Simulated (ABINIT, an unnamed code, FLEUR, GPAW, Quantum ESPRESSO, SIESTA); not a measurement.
GaN (P6_3mc, 4 atoms in the cell) computed with different codes at matched settings

Self-consistent single point.

```
GaN
1.0
    3.19720     0.00000     0.00000
   -1.59860     2.76886     0.00000
    0.00000     0.00000     5.20700
Ga N
2 2
Cartesian
  1.59860   0.92295   3.07838
  0.00000   1.84590   0.47488
  1.59860   0.92295   5.04454
  0.00000   1.84590   2.44104
```

All programs got the same cell, k-point mesh and kind of occupations (in the unnamed code's words: kpoints.mp_grid.grid = 6 6 4; scf.occupations.method = fermi_dirac; scf.occupations.width = 0.0037 Ry); potentials, basis and cutoffs are each program's usual ones.

```json
[
 {"code": "SIESTA", "model": "GGA PBE, numerical atomic orbitals TZP, PseudoDojo PBE standard norm-conserving potentials (rewritten from UPF to PSML)", "pressure (GPa)": "6.05", "largest force (eV/Å)": "0.077", "gap on the mesh (eV)": "1.873", "k-points": "89", "cutoff": "grid 350 Ry"},
 {"code": "Quantum ESPRESSO", "model": "PBE, GBRV 1.5 ultrasoft (PBE) pseudopotentials", "pressure (GPa)": "3.67", "largest force (eV/Å)": "0.053", "gap on the mesh (eV)": "1.875", "k-points": "21", "cutoff": "50 Ry"},
 {"code": "GPAW", "model": "PBE, GPAW PAW datasets PBE (gpaw-data 1.0.1)", "pressure (GPa)": "–", "largest force (eV/Å)": "0.072", "gap on the mesh (eV)": "–", "k-points": "21", "cutoff": "950 eV"},
 {"code": "FLEUR", "model": "PBE, all-electron FLAPW (FLEUR), scalar-relativistic valence", "pressure (GPa)": "–", "largest force (eV/Å)": "0.056", "gap on the mesh (eV)": "1.828", "k-points": "21", "cutoff": "Kmax 4.7 1/bohr"},
 {"code": "unnamed code", "model": "PBE, default PAW files", "pressure (GPa)": "3.10", "largest force (eV/Å)": "0.052", "gap on the mesh (eV)": "1.849", "k-points": "21", "cutoff": "default"},
 {"code": "ABINIT", "model": "PBE, PAW (JTH v2.0 PBE PAW)", "pressure (GPa)": "4.05", "largest force (eV/Å)": "0.054", "gap on the mesh (eV)": "1.845", "k-points": "21", "cutoff": "707 eV"}
]
```

Size of the force on each atom (eV/Å): Sizes of forces hide their directions.

```
code                Ga1    Ga2     N3     N4
----------------  -----  -----  -----  -----
SIESTA            0.077  0.077  0.073  0.073
Quantum ESPRESSO  0.053  0.053  0.053  0.053
GPAW              0.072  0.072  0.070  0.070
FLEUR             0.056  0.056  0.052  0.052
unnamed           0.052  0.052  0.052  0.052
ABINIT            0.054  0.054  0.054  0.054
```

A dash marks a value that a program does not give, or that is left out as unsure.

No gap is tabulated for GPAW: it is not read from that output, or partly filled or unconverged empty levels leave it unsure.

Gaps are read on the mesh.

The spread over the programs that give each value: pressure within 2.95 GPa; largest force within 0.025 eV/Å; gap on the mesh within 0.047 eV.

The starting cell comes from a database of published, mostly measured structures (it also holds non-ambient and calculated ones), without a prior relaxation at this level. On the unnamed code's run: In the base run, with a pressure of about 4 GPa the cell is away from its equilibrium volume at this level.

Task: Why do the programs differ, and what cannot be compared?

Result: Differences of this kind can come from the potentials, where these differ, and from what each basis and cutoff leave unconverged. The valence holds different numbers of electrons (SIESTA 36, Quantum ESPRESSO 48, GPAW 16, FLEUR 36, the unnamed code 36, ABINIT 36). The zero of total energies and Fermi levels follows the potentials and each program's conventions, so they are not compared here. SIESTA uses small atom-centred bases, whose incompleteness enters pressures, forces and empty levels differently from a plane-wave cutoff. FLEUR treats all electrons, but the usual bases taken here (sphere radii, linearisation, local orbitals, empty states) were not tested for convergence, so the values are no reference for the others. The unnamed code's pressure is given at a fixed set of plane waves, as the other plane-wave codes print theirs; with its correction for the finite basis it is 3.61 GPa (the shift of 0.51 GPa shows how far the cutoff is from converged). The unnamed code's smearing width was typed in Ry to four decimals, so it matches the others to a few per cent. The pressure of GPAW is left out: its cutoff lies under the one at which its stress was checked. The programs reduce the same mesh by symmetry to different extents, which changes the work and not the result. In the pressure, SIESTA (by 2.38) lies more than 1 GPa from the median of the plane-wave programs.

Left out of this page: CP2K (unsound by tests on forces, stress, charge or solver warnings).

Keys are those of the unnamed code.
